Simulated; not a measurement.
**How far PBE and r2SCAN part for SrO, 1 layer**

Take SrO in the rock salt structure (space group Fm-3m, No. 225; a = 5.195 Å) as the base. Axes: x, y, z lie along the cube axes.

(Cell as relaxed with PBE.)

Levels (PAW, earlier PAW set): PBE (420 eV, no spin-orbit coupling); r2SCAN (500 eV, no spin-orbit coupling).

Each level relaxes its own structure.

| base | PBE | r2SCAN |
|---|---|---|
| volume per atom | 17.53 Å³ | 17.18 Å³ |
| lattice parameter a | 9.817 bohr | 9.751 bohr |
| band gap | 3.33 eV | 3.80 eV |

Now apply this change: a free-standing slab of 1 layer (2 atoms, 2 a layer) is cut normal to the z axis, with 15 Å of vacuum and the in-plane cell held at bulk; forces were under the threshold from the start, so the atoms kept their bulk positions.

| quantity | PBE | r2SCAN |
|---|---|---|
| valence-band top at Γ (three highest levels, from the VBM) | 0.00, 0.00, -0.59 eV | 0.00, 0.00, -0.62 eV |
| band gap | 1.74 eV | 2.23 eV |
| gap character | direct at Γ | direct at Γ |

PBE's band gap lies 0.49 eV below r2SCAN's; the two agree on the gap character. Neither level is exact; r2SCAN is the comparison here, not a measurement.

No phonon test of stability was made. Labels are those of the standard path for the cell's own space group.
